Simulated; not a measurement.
System: fluorite HgF2. Method: PBE (PAW).

Settings: plane-wave cutoff 500 eV, scalar-relativistic PAW data made under PBE.

Computed at the level's own relaxed cell.

Task: What does this level give for the volume per atom and lattice parameter a?

Result: 
- volume per atom: 14.98 Å³/atom
- lattice parameter a: 5.644 Å

Note: the volume lies 6 % above that of the published cell.

Spin–orbit coupling is not included; it can shift volumes and moduli of such heavy elements.

The computed numbers hold no vibrational or temperature effects.

Computing time: about 18 core-seconds (a rough figure).
